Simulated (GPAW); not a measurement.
Worked example: self-consistent single point of TiCo (Pm-3m, 2 atoms in the cell) in GPAW.

Method of the run: PBE, GPAW PAW datasets PBE (gpaw-data 1.0.1) (plane waves; GPAW 25.7.0).

```
CELL_PARAMETERS angstrom
      2.95505     0.00000     0.00000
      0.00000     2.95505     0.00000
      0.00000     0.00000     2.95505
ATOMIC_POSITIONS crystal
  Ti 0.00000 0.00000 0.00000
  Co 0.50000 0.50000 0.50000
```
Moments meant for the start (each program seeds them in its own way; μB, in the order of the atoms Ti Co): 1.0 3.0.

Reference input (self-consistent single point, DFT PBE, plane waves, GPAW PAW datasets PBE (gpaw-data 1.0.1)): spinpol = true; mode = pw; ecut = 850 eV; xc = PBE; kpts = 8 8 8; mesh shift (steps) = 0 0 0; occupations.name = methfessel-paxton; occupations.width = 0.1 eV; occupations.order = 0; nbands = -6; convergence.density = 1e-05 e/electron; convergence.energy = 1e-05 eV/electron. This run's input differs from it in these lines:

```diff
@@ -17,3 +17,3 @@
             xc='PBE',
-            kpts={'size': (8, 8, 8), 'gamma': True},
+            kpts={'size': (4, 4, 4), 'gamma': True},
             occupations={'name': 'methfessel-paxton', 'width': 0.1, 'order': 0},
```

Output (repeated stretches shortened):

```
     iter     time        total  log10-change:  magmom
                         energy   eigst   dens
iter:   1 --:--:--   -15.494804                   +4.0102
iter:   2 --:--:--   -16.130874   -0.92  -1.32    +1.9466
iter:   3 --:--:--   -16.232686   -1.10  -1.35    +0.5599
iter:   4 --:--:--   -16.282994   -1.29  -1.40    +0.8859
iter:   5 --:--:--   -16.157643   -0.92  -1.41    +0.6846
   [... 16 lines left out ...]
iter:  22 --:--:--   -15.838557   -3.75  -2.96    +0.8203
iter:  23 --:--:--   -15.838900   -4.82  -2.62    +0.8313
iter:  24 --:--:--   -15.838156   -4.46  -2.57    +0.7840
   [... lines left out ...]
iter: 120 --:--:--   -15.834176   -5.25  -4.14    +0.5818

Did not converge!

Here are some tips:

1) Make sure the geometry and spin-state is physically sound.
2) Use less aggressive density mixing.
3) Solve the eigenvalue problem more accurately at each scf-step.
4) Use a smoother distribution function for the occupation numbers.
5) Try adding more empty states.
6) Use enough k-points.
7) Don't let your structure optimization algorithm take too large steps.
8) Solve the Poisson equation more accurately.
9) Better initial guess for the wave functions.

See details here:

    https://gpaw.readthedocs.io/documentation/convergence.html
Traceback (most recent call last):
   [... frames left out ...]
gpaw.KohnShamConvergenceError: Did not converge!  See text output for help.
```

The run ended unconverged after 120 iterations. 

The starting cell comes from a database of computed structures (which also holds hypothetical and non-ambient phases and stackings), without a prior relaxation at this level. Its lattice was rescaled by a random factor within 2.5 % of one.

Cost on one core of a shared machine: roughly 40 s.
